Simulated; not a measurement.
System: L1₂ (Cu3Au-type) Pt₃Ti. Method: PBE (plane waves, PAW).

Run with plane-wave cutoff 520 eV, 16×16×16 k mesh, Fermi–Dirac smearing of 0.031 eV (width chosen automatically), no spin polarisation, scalar-relativistic PAW data made under PBE.

Computed at the level's own relaxed cell.

Hill averages of the elastic tensor: K = 235.3 GPa, G = 111.7 GPa. Volume 15.384 Å³/atom, mean atomic mass 158.280 u.

Problem. Work out the density, the sound velocities of a polycrystal and the elastic Debye temperature, and Pugh's ratio at this level.

Solution. ρ = 1.66054 × 158.280/15.384 = 17.085 g/cm³. v_l = √[(K + 4G/3)/ρ] = 4.742 km/s and v_t = √(G/ρ) = 2.557 km/s. The mean follows from 3/v_m³ = 1/v_l³ + 2/v_t³: v_m = 2.854 km/s. Θ_D = (ħ/k_B) v_m (6π²/V)^(1/3) = 76.38 K Å s/km × 2.854 × 1.5672 Å⁻¹ = 342 K, counting all atoms of the cell. K/G = 2.11, to be set beside Pugh's rough bound of 1.75 between brittle and ductile metals.
